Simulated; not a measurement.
Start from Sc in the hcp (Mg type) structure (space group P6_3/mmc, No. 194; relaxed with 0.1 eV smearing).

```
Sc
1.0
    3.31794     0.00000     0.00000
   -1.65897     2.87342     0.00000
    0.00000     0.00000     5.18600
Sc
2
Cartesian
  1.65897   0.95781   3.88950
  0.00000   1.91562   1.29650
```

Cartesian axes are those of the cell as printed.

Level of theory: PBE (plane waves to 420 eV, PAW, no spin-orbit coupling).

Base values:

* **Pressure**: 0.0 GPa
* **Shortest interatomic distance**: 3.224 Å
* **Band gap**: zero

Perturbation: uniaxial strain ε_zz = +2.50 %, all other strain components held at zero, atoms relaxed at fixed cell.

Question: How does this affect the pressure?

Answer: The pressure (mean of the normal stresses, compression positive) goes from zero to -1.2 GPa.

Question: What does the calculation give for the shortest interatomic distance after the change?

Answer: The shortest interatomic distance rises by 0.052 Å to 3.276 Å.

Question: What does the calculation give for the energy relative to the base after the change?

Answer: The energy goes up by 4.5 meV/atom.

Question: Estimate the effect on the band gap.

Answer: The band gap stays zero.

No phonon test of stability was made. All final runs are without spin polarisation.

The program is an electronic-structure code.
